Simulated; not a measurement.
Junctions of Si and GaP (110), zinc blende type, 7/7 superlattices on the lattice of Si with an added in-plane strain; offsets are GaP less Si, HSE06 edges on the PBE line-up. Strains without a usable line-up are left out.

Methods: PBE (plane waves to 420 eV, PAW); HSE06 (plane waves to 420 eV, PAW). Geometries and values that name no level are of the first. Spin–orbit coupling is left out; PBE gaps are too small against experiment. HSE06 ran on meshes of its own (5×4×5); its edges and gaps are taken over the mesh and over extra points off it, mostly where PBE has its edges.

```csv
lattice,added strain (%),conduction offset (eV)
Si,-2,0.57
Si,-1,0.63
Si,0,0.71
Si,1,0.76
Si,2,0.75
Si,3,0.59
```

Task: Does y = a + b x describe these rows, with x the second column and y the third?

Result: Poorly. Fitted to all rows but the one at x = 0, it gives a = 0.650 and b = 0.0163 and misses them by 0.074 (root mean square), 39 % of their range.
